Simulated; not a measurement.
Computed with PBE (plane waves to 420 eV, PAW).

Host crystal: IrAl, a metal or without a clear band gap (PBE).

Planar average of the electrostatic potential across the slab, in eV from the Fermi level, for O on the 1x1 (110) surface of IrAl (cut with top plane Al + Ir), one in a 1x1 cell, started at the site 'hollow Al-Al-Ir':

(z (Å), V (eV)): (5.10, 5.02); (5.38, 5.02); (5.67, 5.02); (5.95, 5.02); (6.23, 5.01); (6.52, 5.00); (6.80, 4.97); (7.08, 4.91); (7.37, 4.79); (7.65, 4.54); (7.93, 4.02); (8.22, 2.97); (8.50, 0.81); (8.78, -3.51); (9.07, -9.23); (9.35, -13.66); (9.63, -15.41); (9.92, -13.51); (10.20, -8.15); (10.48, -2.86); (10.77, -2.48); (11.05, -7.25); (11.33, -12.61); (11.62, -15.52); (11.90, -15.08); (12.18, -11.24); (12.47, -5.30); (12.75, -2.24); (13.03, -5.15); (13.32, -10.87); (13.60, -14.77); (13.88, -15.50); (14.17, -12.82); (14.45, -7.36); (14.73, -2.59); (15.02, -3.57); (15.30, -8.36); (15.58, -13.31); (15.87, -15.01); (16.15, -12.61); (16.43, -8.33); (16.72, -6.26); (17.00, -5.02); (17.28, -2.28); (17.57, 1.23); (17.85, 4.40); (18.13, 5.34); (18.42, 5.67); (18.70, 5.80); (18.98, 5.84); (19.27, 5.86); (19.55, 5.87); (19.83, 5.87); (20.12, 5.87); (20.40, 5.87); (20.68, 5.87); (20.97, 5.87); (21.25, 5.87); (21.53, 5.87)

Slab: 9 atoms, 6.6 Å thick at the start under the adsorbate (thin: gaps and levels are the slab's own); k 10x8x1, smearing 0.1 eV, dipole-corrected; 4 atoms held, the rest relaxed; symmetry of the start imposed; no spin, no spin-orbit, no U, no dispersion correction. At the end it is bonded to 2 Al + Ir. In PBE it is, or lies within 0.03 eV of, the lowest of the starts that converged.

The surface cell has an area of 12.86 Å². What dipole along the normal does the step between the two vacuum levels imply?

the top vacuum level lies 0.85 eV above the bottom one; p = −ε₀ A ΔV (ε₀ = 0.005526 e/(V·Å)) gives -0.06 e·Å a cell.
